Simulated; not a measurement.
Carrier properties of PbI2 under load (space group R-3m)

Here is the system:

```xyz
3
Lattice="2.2696 1.3104 6.4299 -2.2696 1.3104 6.4299 0.0000 -2.6207 6.4299" Properties=species:S:1:pos:R:3 pbc="T T T"
Pb     0.0000     0.0000     0.0000
I      0.0000     0.0000    14.6580
I      0.0000     0.0000     4.6316
```

The numbers are results of PBEsol+D3BJ with spin-orbit coupling, rigid bands (plane waves, PAW), not measurements. Condition of this run: uniaxial stress zz = 1 GPa (compression positive) (the target of the relaxation). How the cell was made: cell and atoms relaxed with PBEsol+d3bj, then loaded as said.

- band gap: 1.12 eV
- electron conductivity mass (300 K, dilute): 0.25 (x), 0.25 (y), 4.3 (z) mₑ
- hole conductivity mass (300 K, dilute): 0.33 (x), 0.33 (y), 0.59 (z) mₑ
- effective density of states N_c (300 K): 1.0e19 cm⁻³
- effective density of states N_v (300 K): 5.9e18 cm⁻³
- density-of-states mass, electrons: 0.54 mₑ
- density-of-states mass, holes: 0.38 mₑ
- Seebeck coefficient, n-type 1e19 cm⁻³, 300 K: -217 μV/K
- best n-type power factor at 300 K for τ = 10 fs (best axis; densities from 1e16 to 1e21 cm⁻³ tried, whether or not they can be reached): 8.6 μW/(cm·K²) at 1e20 cm⁻³
- Seebeck coefficient, p-type 1e19 cm⁻³, 300 K: 182 μV/K

Rigid bands; masses and Seebeck coefficients take one relaxation time τ for all states and one kind of carrier; polarons and phonon drag are left out. Geometry: cell and atoms relaxed with PBEsol+D3(BJ).

PBEsol with a dispersion correction tends to overbind, so the cell can be several per cent short, in bad cases over ten, which usually narrows a gap: PbI2 under load (space group R-3m).
